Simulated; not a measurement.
Element substitutions in LiF

The reference is LiF in the rock salt structure (space group Fm-3m, No. 225; a = 4.068 Å).

Each row replaces one element on all its sites; cell and atoms are relaxed.

The values are results of an electronic-structure code, PBE, PAW, cutoff 420 eV, spin-orbit coupling left out, not measurements.

```json
[
 {"change": "base", "band gap": "8.83 eV", "lattice parameter a": "4.068 Å"},
 {"change": "Li → H", "band gap": "2.80 eV", "lattice parameter a": "3.492 Å"},
 {"change": "Li → Be", "band gap": "zero", "lattice parameter a": "4.337 Å"},
 {"change": "Li → Na", "band gap": "6.09 eV", "lattice parameter a": "4.701 Å"}
]
```

Stability against distortions was not tested. As relaxed here, HF and BeF are hypothetical phases, not in the database extracts checked. All final runs are without spin polarisation. An odd electron count without spin: BeF.
